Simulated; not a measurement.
## Amorphous Ti$_{20}$O$_{45}$Nb$_{2}$

A CHGNet melt-quench gave the starting glass, which DFT then relaxed. O atoms were pushed apart under 1.9 Å during the dynamics, to hinder bonds among them. The hot cell started wider than the set density and was brought back towards it in steps. It is the lowest in DFT energy of 2 quenches. It is a model cell: composition and starting density were chosen by hand, and all elements were melted together. No dispersion term was used.

Methods: PBE, scalar-relativistic without spin-orbit coupling; r2SCAN, scalar-relativistic without spin-orbit coupling; HSE06, scalar-relativistic without spin-orbit coupling. Geometry, pressure, stress and energy are those of the PBE run. Its sampling: a 2×2×2 Γ-centred mesh; Fermi-Dirac width 0.02 eV; no spin polarisation. Other functionals are single points at the zone centre (r2SCAN at 500 eV; exact exchange cut at the cell's faces), free to take moments where seeds were set. At PBE the levels at the filled edge of the gap are localised (band-tail or defect states).

```json
{
  "number_of_atoms_in_the_cell": "67",
  "Density (held, not predicted)": "3.72 g/cm³",
  "volume_per_atom": "12.40 Å³",
  "Pressure on a 2×2×2 Γ-centred mesh": "2.24 GPa",
  "Largest force and stress component on that mesh (the relaxation ran on the zone centre alone)": "0.13 eV/Å and 2.3 GPa",
  "Energy relative to anatase TiO2 + Nb2O5 (C2/m) (lowest mix at this level among the phases computed, not always the ambient ones)": "0.149 eV/atom",
  "Level gap on a 2×2×2 Γ-centred mesh (PBE)": "2.48 eV",
  "Level gap at the zone centre (PBE)": "2.55 eV",
  "Level gap at the zone centre (r2SCAN)": "2.90 eV",
  "Level gap at the zone centre (HSE06)": "4.04 eV"
}
```

Neighbours within Ti-Ti 3.12 Å, Ti-O 2.62 Å, Ti-Nb 3.12 Å, O-O 1.58 Å, O-Nb 2.53 Å, Nb-Nb 3.12 Å count as bonded. Two cations that share two anions don't count as bonded, nor two that share one unless they lie closer than Ti-Ti 3.04 Å, Ti-Nb 3.04 Å, Nb-Nb 3.04 Å.

The mean coordination of Ti by anions is 5.25 (2 with 4, 12 with 5, 5 with 6, 1 with 7). The mean coordination of O comes out as 2.62 (19 with 2, 24 with 3, 2 with 4). The mean coordination of Nb by anions is 6.50 (1 with 6, 1 with 7) and the mean Ti-O bond is 1.950 Å (spread 0.152 Å, 105 counted). The mean O-Nb bond is 2.072 Å (spread 0.204 Å, 13 counted).

Its density started from a set value of 3.72 g/cm³. The quench (nominally 300 K/ps over its main leg) was far faster than any real one, so the model tends to hold more defects than a real film. A cell of this size samples the disorder only roughly. The volume was held where the preparation left it and the shape relaxed, at a PBE pressure of 2.2 GPa. Stress components on the final sampling reach 2.3 GPa. On a 2×2×2 Γ-centred mesh force components of up to 0.13 eV/Å stay, since the relaxation ran on the zone centre alone.
